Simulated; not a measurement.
A run: HfSi2 with a change (strain tensor (xx, yy, zz, yz, xz, xy) = (−1.73, −2.01, −2.60, −1.90, −0.23, +0.12) %); PBEsol, PAW, 420 eV (scalar-relativistic without spin-orbit coupling).

Input:

Input:
```yaml
crystal:
  lattice:
    - [1.7853079755, -7.0285205912, 0.1318565465]
    - [1.8018100929, 7.032718399, -0.1400696489]
    - [-0.0081792571, -0.0688875206, 3.5407095005]
  atoms:
    - { symbol: Si, position: [0.9447623654, 0.0552376346, 0.75] }
    - { symbol: Si, position: [0.0552376346, 0.9447623654, 0.25] }
    - { symbol: Si, position: [0.2498628985, 0.7501371015, 0.75] }
    - { symbol: Si, position: [0.7501371015, 0.2498628985, 0.25] }
    - { symbol: Hf, position: [0.6047383434, 0.3952616566, 0.75] }
    - { symbol: Hf, position: [0.3952616566, 0.6047383434, 0.25] }
basis: { ecutwfc: 420, ecutrho_ratio: 4, xc_grid: 2, fft_grid_basis: typed }
kpoints: { mp_grid: { grid: [13, 13, 13] } }
hamiltonian:
  xc: pbesol
  dispersion: none
  pseudopotentials: { kind: paw }
scf: { occupations: { method: fermi_dirac, width: 0.05 }, convergence: { dr2_threshold: 0.0000000006 } }
relax: { f_tol: 0.005, max_steps: 50 }
output: { forces: true, stress: true }
checkpoint: { write: state.ck, write_every: 1000 }
```

Output (explanatory and most iteration lines left out):

```
Relaxation: its limit of steps is 50 (relax.max_steps)
Pseudopotential: Si, paw, valence charge 4
Pseudopotential: Hf, paw, valence charge 26
Crystal: 6 atoms, lattice volume = 89.261 Å³
Basis set: ecut = 420 eV, 1729 PW (Γ), exchange–correlation on 100×100×48 points (8 copies of the dense FFT grid, shifted against one another)
Bands: 41, of which v1, the nominal top of the filled ones, is band 34 counted from 1 (33 counted from 0)
Symmetry: 2 space group operations
Space group: P-1 (ITA 2), of the structure as read, at distance tolerance 4.5e-5 Å
k-points: 1099 of 2197
Functional: x = pbesol(κ = 0.804, μ = 0.12345679012345678), c = pbesol(β = 0.046)
SCF iter   1: F=—  HF=-33685.756936 eV  |F-HF|=—  |Δ(HF+E_count)|=         —  Δρ=4.56e-3  dr2=5.90e-2  ethr=1.77e-3  ⟨swp⟩=6.8  Hψ=179945  notcnv=0  defer=64
SCF iter   2: F=—  HF=-33685.752026 eV  |F-HF|=—  |Δ(HF+E_count)|=   4.91e-3  Δρ=2.74e-3  dr2=2.38e-2  ethr=8.68e-5  ⟨swp⟩=1.0  Hψ=53911  notcnv=0  defer=183
SCF 1 converged in 10 iterations: F = -33685.748641 eV  dr2 = 1.79e-11
relax step   1: F+E_penalty+E_count = -33685.74864074 eV  Δ(F+E_penalty+E_count) = +0.000e0 eV  max|allowed force component| = 2.317e-1 eV/Å  Δτ_max = 0.0000 Å  (10 SCF iters, accepted)
Crystal: 6 atoms, lattice volume = 89.261 Å³
SCF iter   1: F=—  HF=-33685.760107 eV  |F-HF|=—  |Δ(HF+E_count)|=         —  Δρ=3.43e-3  dr2=5.38e-2  ethr=8.11e-5  ⟨swp⟩=1.1  Hψ=123217  notcnv=0  defer=1182
SCF iter   2: F=—  HF=-33685.754843 eV  |F-HF|=—  |Δ(HF+E_count)|=   5.26e-3  Δρ=2.05e-3  dr2=2.41e-2  ethr=7.91e-5  ⟨swp⟩=1.0  Hψ=43885  notcnv=0  defer=1182
SCF 2 converged in 9 iterations: F = -33685.750850 eV  dr2 = 1.34e-10
relax step   2: F+E_penalty+E_count = -33685.75085016 eV  Δ(F+E_penalty+E_count) = -2.209e-3 eV  max|allowed force component| = 3.002e-1 eV/Å  Δτ_max = 0.0269 Å  (9 SCF iters, accepted)
Crystal: 6 atoms, lattice volume = 89.261 Å³
SCF iter   1: F=—  HF=-33685.760050 eV  |F-HF|=—  |Δ(HF+E_count)|=         —  Δρ=2.29e-3  dr2=2.15e-2  ethr=5.04e-4  ⟨swp⟩=3.0  Hψ=74769  notcnv=0  defer=1196
SCF iter   2: F=—  HF=-33685.758168 eV  |F-HF|=—  |Δ(HF+E_count)|=   1.88e-3  Δρ=1.35e-3  dr2=9.31e-3  ethr=3.16e-5  ⟨swp⟩=1.0  Hψ=53867  notcnv=0  defer=1190
SCF 3 converged in 9 iterations: F = -33685.756589 eV  dr2 = 2.55e-11
relax step   3: F+E_penalty+E_count = -33685.75658864 eV  Δ(F+E_penalty+E_count) = -5.738e-3 eV  max|allowed force component| = 7.023e-2 eV/Å  Δτ_max = 0.0182 Å  (9 SCF iters, accepted)
Crystal: 6 atoms, lattice volume = 89.261 Å³
SCF iter   1: F=—  HF=-33685.757067 eV  |F-HF|=—  |Δ(HF+E_count)|=         —  Δρ=4.98e-4  dr2=1.58e-4  ethr=2.95e-5  ⟨swp⟩=2.0  Hψ=76677  notcnv=0  defer=1208
SCF iter   2: F=—  HF=-33685.757051 eV  |F-HF|=—  |Δ(HF+E_count)|=   1.61e-5  Δρ=2.79e-4  dr2=6.33e-5  ethr=2.32e-7  ⟨swp⟩=2.0  Hψ=59575  notcnv=0  defer=1208
SCF 4 converged in 7 iterations: F = -33685.757096 eV  dr2 = 2.99e-10
relax step   4: F+E_penalty+E_count = -33685.75709598 eV  Δ(F+E_penalty+E_count) = -5.073e-4 eV  max|allowed force component| = 4.800e-3 eV/Å  Δτ_max = 0.0049 Å  (7 SCF iters, accepted)
SCF converged after 7 iterations
Free energy (F): -33685.757096 eV
Internal energy: -33685.746344 eV  (E = F + TS)
E sigma→0 (E₀):  -33685.751720 eV
Entropy (-TS):   -0.010752 eV (-1.792 meV/atom)
Fermi energy:    17.106985 eV
--- Forces (eV/Å), atoms counted from 1 ---
  atom   1  Si     0.00052591     0.00168736    -0.00346393
  atom   2  Si    -0.00052591    -0.00168736     0.00346393
  atom   3  Si    -0.00070528     0.00350862     0.00181717
  atom   4  Si     0.00070528    -0.00350862    -0.00181717
  atom   5  Hf     0.00030508     0.00351059    -0.00480038
  atom   6  Hf    -0.00030508    -0.00351059     0.00480038
--- Stress (GPa, compression-positive) ---
       10.521642      -0.326851       0.811190
       -0.326851       8.693183       5.637317
        0.811190       5.637317      13.178016
  P = ⅓ Tr σ = 10.7976 GPa (107.976 kbar)
--- Relaxed structure (4 steps of the walk, 4 accepted, 0 SCFs on fresh bases) ---
  atoms:
    - { symbol: Si, position: [0.9438148778056058, 0.05642170221869575, 0.7510805593302682] }
    - { symbol: Si, position: [0.056185122194394, 0.9435782977813041, 0.24891944066973185] }
    - { symbol: Si, position: [0.24948161082024206, 0.7505777935462531, 0.7527994348260604] }
    - { symbol: Si, position: [0.7505183891797578, 0.24942220645374674, 0.2472005651739397] }
    - { symbol: Hf, position: [0.6038555102870776, 0.39592787064091245, 0.7509869888102725] }
    - { symbol: Hf, position: [0.39614448971292227, 0.6040721293590875, 0.2490130111897276] }
```

Without a gap, meshes like the base's 13×13×13 leave anisotropic stresses uncertain by several tenths of a GPa, and small strain energies with them. No phonon test of stability was made. All final runs are without spin polarisation. The cell was made from HfSi₂ (space group Cmcm, No. 63) by this change: strain tensor (xx, yy, zz, yz, xz, xy) = (−1.73, −2.01, −2.60, −1.90, −0.23, +0.12) %.
